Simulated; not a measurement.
Given:

End structure of the (100) surface of cubic SrTiO3 (a phase of room or higher temperature, not the 0 K ground state) in its 1x1 cell (cut with top plane 2 O + Ti, bottom plane 2 O + Ti), relaxed from an ideal cut (the real face may reconstruct), outermost plane spacing 1.97 Å in the ideal cut (one of several cuts of this face), with 1 Ti, 2 O a cell over the bulk's ratio:

```xyz
18
Lattice="3.9368 0.0000 0.0000 0.0000 3.9368 0.0000 0.0000 0.0000 28.0000" Properties=species:S:1:pos:R:3 pbc="T T T"
O      0.0000     1.9684     8.1190
O      1.9684     0.0000     8.1190
Ti     1.9684     1.9684     8.2118
O      1.9684     1.9684    10.0560
Sr     0.0000     0.0000     9.9167
O      0.0000     1.9684    12.0398
O      1.9684     0.0000    12.0398
Ti     1.9684     1.9684    12.0551
O      1.9684     1.9684    14.0000
Sr     0.0000     0.0000    14.0000
O      0.0000     1.9684    15.9602
O      1.9684     0.0000    15.9602
Ti     1.9684     1.9684    15.9449
O      1.9684     1.9684    17.9440
Sr     0.0000     0.0000    18.0833
O      0.0000     1.9684    19.8810
O      1.9684     0.0000    19.8810
Ti     1.9684     1.9684    19.7882
```

Model: 18-atom slab, O11Sr3Ti4, 11.8 Å thick at the start, 7x7x1 mesh, Fermi-Dirac 0.025 eV, dipole correction, all atoms relaxed; symmetry of the start imposed; no spin, no spin-orbit, no U.

Question: What is the computed ionisation potential (bulk valence edge below the top vacuum level) (PBE)?

Answer: 6.28 eV
